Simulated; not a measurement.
## The (115) surface of germanium, 2 pairs of surface atoms bonded, Cl on both atoms of one pair (paired Ge at depth 0.0 Å), H elsewhere (bottom of the slab: built like the top, H on every dangling bond, free)

The numbers are results of PBE (plane waves to 420 eV, PAW), not measurements.

Set-up: 52 atoms, 14.4 Å thick at the start with caps and adatoms; mesh 4x3x1; 0.025 eV smearing; dipole correction on; 8 atoms held, the rest relaxed; no symmetry held; no spin, no spin-orbit, no U. In PBE it lies 0.03 eV a 1x1 cell over the lowest computed structure of the same composition (2 pairs of surface atoms bonded, Cl on both atoms of one pair (paired Ge at depth 1.1 Å), H elsewhere).

| Item | Result |
|---|---|
| gap of the slab on its k-mesh | 0.93 eV |
| highest filled level below the top vacuum level | 5.72 eV |
| energy released by relaxation | 1.41 eV |
| cost | about 50 core-minutes (a rough figure) |
